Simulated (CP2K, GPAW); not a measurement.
A GPAW input for a self-consistent single point of Hf (P-1, 2 atoms in the cell) (DFT PBE, plane waves, GPAW PAW datasets PBE (gpaw-data 1.0.1)):

```python
from ase import Atoms
from ase.units import GPa
from gpaw import GPAW, PW

atoms = Atoms(['Hf', 'Hf'],
              cell=[[1.578572, -2.734166, 0.000000],
                    [1.578572, 2.734166, 0.000000],
                    [0.000000, 0.000000, 4.997985]],
              scaled_positions=[[0.334878, 0.669116, 0.247848],
                                [0.665122, 0.330884, 0.752152]],
              pbc=True)

calc = GPAW(mode=PW(550),
            xc='PBE',
            kpts={'size': (8, 8, 5), 'gamma': True},
            occupations={'name': 'methfessel-paxton', 'width': 0.1, 'order': 0},
            nbands=-10,
            convergence={'density': 1e-05},
            symmetry={'symmorphic': False, 'tolerance': 0.0005},
            maxiter=100,
            txt='-')

atoms.calc = calc

energy = atoms.get_potential_energy()
print('Energy (eV):', round(energy, 6))
forces = atoms.get_forces()
print('Forces (eV/Ang):')
print(forces.round(5))
stress = atoms.get_stress()
print('Stress (GPa, Voigt):', (stress / GPa).round(4))
```

Write the same calculation as an input for CP2K.

This is the input that was run; spellings and numerical settings could be chosen otherwise.

```
&GLOBAL
  PROJECT bulk
  RUN_TYPE ENERGY_FORCE
  PRINT_LEVEL LOW
&END GLOBAL
&FORCE_EVAL
  METHOD Quickstep
  STRESS_TENSOR ANALYTICAL
  &DFT
    BASIS_SET_FILE_NAME BASIS_MOLOPT
    POTENTIAL_FILE_NAME GTH_POTENTIALS
    &QS
      METHOD GPW
      EPS_DEFAULT 1E-10
    &END QS
    &MGRID
      CUTOFF 500
      REL_CUTOFF 60
      NGRIDS 5
    &END MGRID
    &SCF
      SCF_GUESS ATOMIC
      EPS_SCF 1E-7
      MAX_SCF 100
      ADDED_MOS 5
      &DIAGONALIZATION
        ALGORITHM STANDARD
      &END DIAGONALIZATION
      &MIXING
        METHOD BROYDEN_MIXING
        ALPHA 0.2
        NBUFFER 12
        BETA 1
      &END MIXING
      &SMEAR ON
        METHOD GAUSSIAN
        SIGMA [eV] 0.1
      &END SMEAR
    &END SCF
    &KPOINTS
      SCHEME MONKHORST-PACK 8 8 5
      GAMMA_CENTERED T
    &END KPOINTS
    &XC
      &XC_FUNCTIONAL PBE
      &END XC_FUNCTIONAL
    &END XC
    &PRINT
      &MO
        EIGENVALUES T
        OCCUPATION_NUMBERS T
        NDIGITS 8
        FILENAME mo
        &EACH
          QS_SCF 0
        &END EACH
        ADD_LAST NUMERIC
      &END MO
      &MULLIKEN OFF
      &END MULLIKEN
    &END PRINT
  &END DFT
  &SUBSYS
    &CELL
      A 3.15714300 0.00000000 0.00000000
      B -1.57857100 2.73416700 0.00000000
      C 0.00000000 0.00000000 4.99798500
      PERIODIC XYZ
    &END CELL
    &COORD
      SCALED
      Hf       0.33487800     0.66911600     0.24784800
      Hf       0.66512200     0.33088400     0.75215200
    &END COORD
    &KIND Hf
      BASIS_SET DZVP-MOLOPT-SR-GTH-q12
      POTENTIAL GTH-PBE-q12
    &END KIND
  &END SUBSYS
  &PRINT
    &FORCES ON
    &END FORCES
    &STRESS_TENSOR ON
    &END STRESS_TENSOR
  &END PRINT
&END FORCE_EVAL
```

Basis settings and potentials, where a program has them, do not carry over. This input uses DFT PBE, GPW, DZVP-MOLOPT-SR-GTH basis, GTH-PBE potentials (GTH_POTENTIALS).

The starting cell has typed, rounded lattice constants, without a prior relaxation at this level. Its lattice was rescaled by a random factor within 2.5 % of one. For this run, on top of that: atoms moved at random.
